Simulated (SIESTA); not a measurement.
```
CELL_PARAMETERS angstrom
      3.66993     0.00000     0.00000
      0.00000     3.66993     0.00000
      0.00000     0.00000    33.59847
ATOMIC_POSITIONS crystal
  Hg 0.50000 0.50000 0.29706
  Hg 0.00000 0.00000 0.20834
  F  0.50000 0.50000 0.23231
  F  0.00000 0.00000 0.27309
  Hg 0.00000 0.00000 0.46192
  Hg 0.50000 0.50000 0.37321
  F  0.00000 0.00000 0.39717
  F  0.50000 0.50000 0.43796
  Hg 0.50000 0.50000 0.62679
  Hg 0.00000 0.00000 0.53808
  F  0.50000 0.50000 0.56204
  F  0.00000 0.00000 0.60283
  Hg 0.00000 0.00000 0.79166
  Hg 0.50000 0.50000 0.70295
  F  0.00000 0.00000 0.72691
  F  0.50000 0.50000 0.76770
```

Computed with LDA PW92, numerical atomic orbitals TZP, PseudoDojo LDA standard norm-conserving potentials (rewritten from UPF to PSML) (SIESTA).

The set-up and first iterations of a SIESTA log for a (001) slab of HgF (cut from a parent of space group no. 139; 16 atoms in the cell):

```
reinit: Reading from file input.fdf

reinit: System Name: HgF
reinit: System Label: HgF

coor:   Atomic-coordinates input format  =     Cartesian coordinates
coor:                                            (in Bohr units)

siesta: Atomic coordinates (Bohr) and species
siesta:      3.46758   3.46758  18.86059  1        1
siesta:      0.00000   0.00000  13.22809  1        2
siesta:      3.46758   3.46758  14.74949  2        3
siesta:      0.00000   0.00000  17.33919  2        4
siesta:      0.00000   0.00000  29.32837  1        5
siesta:      3.46758   3.46758  23.69581  1        6
siesta:      0.00000   0.00000  25.21727  2        7
siesta:      3.46758   3.46758  27.80691  2        8
siesta:      3.46758   3.46758  39.79609  1        9
siesta:      0.00000   0.00000  34.16353  1       10
siesta:      3.46758   3.46758  35.68499  2       11
siesta:      0.00000   0.00000  38.27463  2       12
siesta:      0.00000   0.00000  50.26381  1       13
   [... lines left out ...]
diag: Use parallel 2D distribution                  =   F
diag: Parallel block-size                           = 64
diag: Parallel distribution                         =     1 x     1
diag: Used triangular part                          = Lower
diag: Absolute tolerance                            =  0.100E-15
diag: Orthogonalization factor                      =  0.100E-05
diag: Memory factor                                 =  1.0000

superc: Internal auxiliary supercell:     3 x     3 x     1  =       9
superc: Number of atoms, orbitals, and projectors:    144   3024   2736

                        Begin FIRE opt. move =      0

superc: Internal auxiliary supercell:     3 x     3 x     1  =       9
superc: Number of atoms, orbitals, and projectors:    144   3024   2736

outcell: Unit cell vectors (Ang):
        3.669926    0.000000    0.000000
        0.000000    3.669926    0.000000
        0.000000    0.000000   33.598469

outcell: Cell vector modules (Ang)   :    3.669926    3.669926   33.598469
outcell: Cell angles (23,13,12) (deg):     90.0000     90.0000     90.0000
outcell: Cell volume (Ang**3)        :    452.5162
new_DM -- step:     1
Initializing Density Matrix...

Attempting to read DM from file... Failed...
DM filled with atomic data:

InitMesh: MESH = 48 x 48 x 432 = 995328
InitMesh: Mesh cutoff (required, used) =   400.000   456.910 Ry

stepf: Fermi-Dirac step function
        iscf     Eharris(eV)        E_KS(eV)     FreeEng(eV)     dDmax    Ef(eV) dHmax(eV)
   scf:    1   -41336.938853   -41456.264254   -41456.387590  3.815688 -0.169012 37.815798
   scf:    2   -41639.766752   -41585.886228   -41585.933064  2.777747 -1.095964 27.784441
   scf:    3   -41220.749913   -41500.474684   -41500.513692  3.389811 -2.002037 83.063709
   scf:    4   -41599.691055   -41612.093162   -41612.124447  2.774380 -2.059855  9.137600
   scf:    5   -41606.901372   -41611.152861   -41611.194028  0.615630 -1.992808 14.734562
```

The run is a FIRE relaxation of at most 40 steps, to forces below 0.02 eV/Å.

Task: Will this run converge, and how will it end?

Result: The first SCF cycle converges, but the relaxation stops at its step limit with a largest force of 0.26 eV/Å, so it gives no relaxed slab. More steps would be needed. The log goes on:

```
   [... 11 lines left out ...]
   scf:   17   -41614.123637   -41614.123637   -41614.157147  0.000120 -2.928370  0.001024
   scf:   18   -41614.123637   -41614.123637   -41614.157147  0.000056 -2.928318  0.000456
   scf:   19   -41614.123637   -41614.123637   -41614.157147  0.000030 -2.928293  0.000232
   scf:   20   -41614.123637   -41614.123637   -41614.157147  0.000009 -2.928279  0.000030
SCF Convergence by DM+H criterion
max |DM_out - DM_in|         :     0.0000086102
max |H_out - H_in|      (eV) :     0.0000303376
SCF cycle converged after 20 iterations

Using DM_out to compute the final energy and forces

siesta: E_KS(eV) =           -41614.1236

siesta: E_KS - E_eggbox =    -41614.1236

siesta: Atomic forces (eV/Ang):
     1    0.000000   -0.000000   -0.075080
     2    0.000000    0.000000    1.084922
     3   -0.000000    0.000000   -0.412782
     4    0.000000   -0.000000    0.751031
     5    0.000000    0.000000   -0.252620
     6   -0.000000   -0.000000    0.297632
     7   -0.000000   -0.000000    0.061712
     8   -0.000000   -0.000000   -0.070461
     9   -0.000000    0.000000   -0.296526
    10    0.000000    0.000000    0.252632
    11   -0.000000    0.000000    0.070404
    12    0.000000    0.000000   -0.061696
    13    0.000000    0.000000   -1.084723
    14   -0.000000    0.000000    0.073564
   [... lines left out ...]
outcell: Cell volume (Ang**3)        :    452.5162
        iscf     Eharris(eV)        E_KS(eV)     FreeEng(eV)     dDmax    Ef(eV) dHmax(eV)
siesta: FreeEng =    -41616.569563
siesta: Cell volume =        452.516170 Ang**3
siesta:         -58.64829561        -49.48885420  kBar
   [... lines left out ...]
     7    -0.395282    7.395282  F
     8    -0.405138    7.405138  F
     9     0.415628   19.584372  Hg
    10     0.404684   19.595316  Hg
    11    -0.405180    7.405180  F
    12    -0.395322    7.395322  F
    13     0.384322   19.615678  Hg
    14     0.394390   19.605610  Hg
    15    -0.411395    7.411395  F
    16    -0.387138    7.387138  F
 Total     0.000000

siesta: Electric dipole (a.u.)  =   -0.000000   -0.000000   -0.000075
siesta: Electric dipole (Debye) =   -0.000000   -0.000000   -0.000190
```

The starting cell comes from a database of computed structures (which also holds hypothetical and non-ambient phases and stackings), without a prior relaxation at this level. The slab is cut from that crystal, and its faces start unrelaxed. Both faces cut through Hg–Hg bonds, which leaves Hg atoms without their partners, and the run was made without spin polarisation. Its lattice was rescaled by up to half a per cent. Values carry the incompleteness of an atom-centred basis.

The run was DFT, LDA PW92, numerical atomic orbitals TZP, PseudoDojo LDA standard norm-conserving potentials (rewritten from UPF to PSML). Main settings of its input:

- XC.functional = LDA
- XC.authors = PW92
- potentials = PseudoDojo LDA standard
- PAO.BasisSize = TZP
- PAO.EnergyShift = 0.01 Ry
- MeshCutoff = 400 Ry
- kgrid.MonkhorstPack = 3 3 1
- OccupationFunction = FD
- ElectronicTemperature = 580.23 K
- MaxSCFIterations = 150
- SCF.Mixer.Method = Pulay
- SCF.Mixer.Weight = 0.25
